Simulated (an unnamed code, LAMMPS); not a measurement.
Ge well of 8 atomic layers along [001] in random Si0.3Ge0.7, interfaces graded over 4 layers

Cell 17.02 × 17.02 × 45.73 Å, Si124Ge452, 576 atoms. Prepared with LAMMPS with Tersoff's 1989 multicomponent potential (SiCGe.tersoff): minimisation of the atomic positions in a fixed cell, which is stretched for this potential (pressure −3.1 GPa). 

That structure was relaxed on with PBE, support functions at accuracy medium on the grid of 370 eV in the unnamed code. Basis: localised support functions (accuracy medium) on a full density matrix. k-points: zone centre alone; occupations: Fermi-Dirac, 0.010 eV; spin polarisation not allowed. Scalar-relativistic, no spin-orbit coupling.

Problem. What does DFT change in the classical structure?

Solution. The energy falls by 0.5 meV an atom over 2 steps in the same cell, which stop short of the DFT minimum (forces of about 0.04 eV/Å remain on some atoms); atoms move by 0.021 Å root mean square, 0.05 Å at most.
```csv
quantity,classical minimum,after DFT steps
4-fold atoms (%),100.0,100.0
spread of bond angles (°),0.8,1.1
```
